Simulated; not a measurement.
Start of a relaxation of MoS2 on MoS2 (MoS2 trigonal-prismatic (1H); facing atoms over hollows or bridges):

```xyz
6
Lattice="3.1540 0.0000 0.0000 -1.5770 2.7314 0.0000 0.0000 0.0000 27.3400" Properties=species:S:1:pos:R:3 pbc="T T T"
S      1.5770     0.9105     9.0000
Mo     0.0000     1.8210    10.5600
S      1.5770     0.9105    12.1200
S      0.0000     0.0000    15.2200
Mo     1.5770     0.9105    16.7800
S      0.0000     0.0000    18.3400
```

Calculation: PBE (plane waves to 420 eV, PAW). Spin–orbit coupling is left out; the runs are not spin-polarised. Its k-point mesh 12×12×1, Fermi–Dirac width 0.01 eV. A dipole correction is on.

Without a dispersion term the force test is met over a range of spacings. Held fixed: the whole cell; free forces relaxed under 0.012 eV/Å.

Problem. What does it relax into, and how much energy is released?

Solution. The energy falls by 0.047 eV, and the end has space group P3m1, which the start had and the run cannot lower; the largest move of an atom within the cell is 0.649 Å (S1).

```xyz
6
Lattice="3.1540 0.0000 0.0000 -1.5770 2.7314 0.0000 0.0000 0.0000 27.3400" Properties=species:S:1:pos:R:3 pbc="T T T"
S      1.5770     0.9105     8.3509
Mo     0.0000     1.8210     9.9239
S      1.5770     0.9105    11.4969
S      0.0000     0.0000    15.8431
Mo     1.5770     0.9105    17.4161
S      0.0000     0.0000    18.9891
```
